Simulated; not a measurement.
Start of a relaxation of (GaAs)13/(InAs)5 zinc blende (110) superlattice on InAs (the substrate's cell is 0.2 % off cubic on its mesh, so the two in-plane strains differ):

```yaml
crystal:
  lattice:
    - [4.37775, 0.00000, 0.00000]
    - [0.00000, 6.17891, 0.00000]
    - [0.00000, 0.00000, 35.96116]
  atoms:
    - { symbol: Ga, position: [0.00000, 0.00000, 0.00000] }
    - { symbol: As, position: [0.50000, 0.25000, 0.00000] }
    - { symbol: Ga, position: [0.50000, 0.50000, 0.05351] }
    - { symbol: As, position: [0.00000, 0.75000, 0.05351] }
    - { symbol: Ga, position: [0.00000, 0.00000, 0.10702] }
    - { symbol: As, position: [0.50000, 0.25000, 0.10702] }
    - { symbol: Ga, position: [0.50000, 0.50000, 0.16054] }
    - { symbol: As, position: [0.00000, 0.75000, 0.16054] }
    - { symbol: Ga, position: [0.00000, 0.00000, 0.21405] }
    - { symbol: As, position: [0.50000, 0.25000, 0.21405] }
    - { symbol: Ga, position: [0.50000, 0.50000, 0.26756] }
    - { symbol: As, position: [0.00000, 0.75000, 0.26756] }
    - { symbol: Ga, position: [0.00000, 0.00000, 0.32107] }
    - { symbol: As, position: [0.50000, 0.25000, 0.32107] }
    - { symbol: Ga, position: [0.50000, 0.50000, 0.37459] }
    - { symbol: As, position: [0.00000, 0.75000, 0.37459] }
    - { symbol: Ga, position: [0.00000, 0.00000, 0.42810] }
    - { symbol: As, position: [0.50000, 0.25000, 0.42810] }
    - { symbol: Ga, position: [0.50000, 0.50000, 0.48161] }
    - { symbol: As, position: [0.00000, 0.75000, 0.48161] }
    - { symbol: Ga, position: [0.00000, 0.00000, 0.53512] }
    - { symbol: As, position: [0.50000, 0.25000, 0.53512] }
    - { symbol: Ga, position: [0.50000, 0.50000, 0.58864] }
    - { symbol: As, position: [0.00000, 0.75000, 0.58864] }
    - { symbol: Ga, position: [0.00000, 0.00000, 0.64215] }
    - { symbol: As, position: [0.50000, 0.25000, 0.64215] }
    - { symbol: In, position: [0.50000, 0.50000, 0.69934] }
    - { symbol: As, position: [0.00000, 0.75000, 0.69934] }
    - { symbol: In, position: [0.00000, 0.00000, 0.76021] }
    - { symbol: As, position: [0.50000, 0.25000, 0.76021] }
    - { symbol: In, position: [0.50000, 0.50000, 0.82107] }
    - { symbol: As, position: [0.00000, 0.75000, 0.82107] }
    - { symbol: In, position: [0.00000, 0.00000, 0.88194] }
    - { symbol: As, position: [0.50000, 0.25000, 0.88194] }
    - { symbol: In, position: [0.50000, 0.50000, 0.94281] }
    - { symbol: As, position: [0.00000, 0.75000, 0.94281] }
```

Method: PBE (plane waves to 420 eV, PAW). Scalar-relativistic, without spin–orbit coupling. Its k-point mesh 7×5×1, Fermi–Dirac width 0.01 eV.

Held fixed: cell quantities a, b, angles; free forces relaxed under 0.02 eV/Å.

### Question
What does it relax into, and how much energy is released?

### Answer
The energy falls by 0.499 eV, and the end has space group Pmm2, which the start had and the run cannot lower.

```yaml
crystal:
  lattice:
    - [4.37775, 0.00000, 0.00000]
    - [0.00000, 6.17891, 0.00000]
    - [0.00000, 0.00000, 36.63780]
  atoms:
    - { symbol: Ga, position: [0.00000, 0.00295, 0.99778] }
    - { symbol: As, position: [0.50000, 0.23551, 0.99812] }
    - { symbol: Ga, position: [0.50000, 0.49710, 0.05120] }
    - { symbol: As, position: [0.00000, 0.73822, 0.05076] }
    - { symbol: Ga, position: [0.00000, 0.99667, 0.10479] }
    - { symbol: As, position: [0.50000, 0.23944, 0.10511] }
    - { symbol: Ga, position: [0.50000, 0.49672, 0.15907] }
    - { symbol: As, position: [0.00000, 0.73952, 0.15891] }
    - { symbol: Ga, position: [0.00000, 0.99689, 0.21297] }
    - { symbol: As, position: [0.50000, 0.23961, 0.21307] }
    - { symbol: Ga, position: [0.50000, 0.49688, 0.26706] }
    - { symbol: As, position: [0.00000, 0.73963, 0.26703] }
    - { symbol: Ga, position: [0.00000, 0.99693, 0.32107] }
    - { symbol: As, position: [0.50000, 0.23965, 0.32107] }
    - { symbol: Ga, position: [0.50000, 0.49688, 0.37509] }
    - { symbol: As, position: [0.00000, 0.73963, 0.37512] }
    - { symbol: Ga, position: [0.00000, 0.99689, 0.42918] }
    - { symbol: As, position: [0.50000, 0.23961, 0.42908] }
    - { symbol: Ga, position: [0.50000, 0.49672, 0.48308] }
    - { symbol: As, position: [0.00000, 0.73952, 0.48324] }
    - { symbol: Ga, position: [0.00000, 0.99667, 0.53736] }
    - { symbol: As, position: [0.50000, 0.23944, 0.53704] }
    - { symbol: Ga, position: [0.50000, 0.49710, 0.59095] }
    - { symbol: As, position: [0.00000, 0.73822, 0.59139] }
    - { symbol: Ga, position: [0.00000, 0.00295, 0.64437] }
    - { symbol: As, position: [0.50000, 0.23551, 0.64403] }
    - { symbol: In, position: [0.50000, 0.51276, 0.70105] }
    - { symbol: As, position: [0.00000, 0.76981, 0.70056] }
    - { symbol: In, position: [0.00000, 0.01745, 0.76099] }
    - { symbol: As, position: [0.50000, 0.26869, 0.76151] }
    - { symbol: In, position: [0.50000, 0.51875, 0.82107] }
    - { symbol: As, position: [0.00000, 0.76894, 0.82107] }
    - { symbol: In, position: [0.00000, 0.01745, 0.88116] }
    - { symbol: As, position: [0.50000, 0.26869, 0.88064] }
    - { symbol: In, position: [0.50000, 0.51276, 0.94110] }
    - { symbol: As, position: [0.00000, 0.76981, 0.94159] }
```
